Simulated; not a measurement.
Worked calculations on one periodic cell of amorphous titania (Ti$_{24}$O$_{48}$): Ti24O48, 72 atoms, volume 950.7 Å³, made by a melt-quench on the CHGNet potential and relaxed with DFT. O atoms were pushed apart under 1.9 Å during the dynamics, to hinder bonds among them. It is a model cell: composition and starting density were chosen by hand, and all elements were melted together. Method: PBE, scalar-relativistic without spin-orbit coupling (plane waves to 420 eV, PAW). Sampling: a 2×2×2 Γ-centred mesh; Fermi-Dirac width 0.02 eV; no spin polarisation. Its volume was held where the quench left it, its shape was free, and it stands at a mean pressure of 1.6 GPa with stress components up to 1.7 GPa; the relaxation ran on the zone centre alone. Its density went from a set 3.35 to 3.35 g/cm³. The cell is small and was quenched far faster than a real film, so it is one sample of the glass.

Task: Count formal charges (Ti +4, O -2). What does the count lead one to expect at the Fermi level, and what does the calculation give?

Result: 24 × (+4) + 48 × (-2) = 0. The charges balance, so the anion-derived valence states can be full and a gap can open. On this mesh the highest filled and lowest empty level lie 2.61 eV apart, the PBE gap of this cell.

The cell was scaled and its atoms relaxed again at each volume (the zone centre alone): 922.2 Å³, 2.92 GPa; 950.7 Å³, 1.65 GPa; 1007.7 Å³, -0.70 GPa.

Task: Estimate the bulk modulus over this range from B = −dP/d ln V.

Result: Between the ends: −(-0.70 − 2.92) / ln(1007.7/922.2) = 41 GPa, a mean over the range at 0 K with the atoms relaxed.
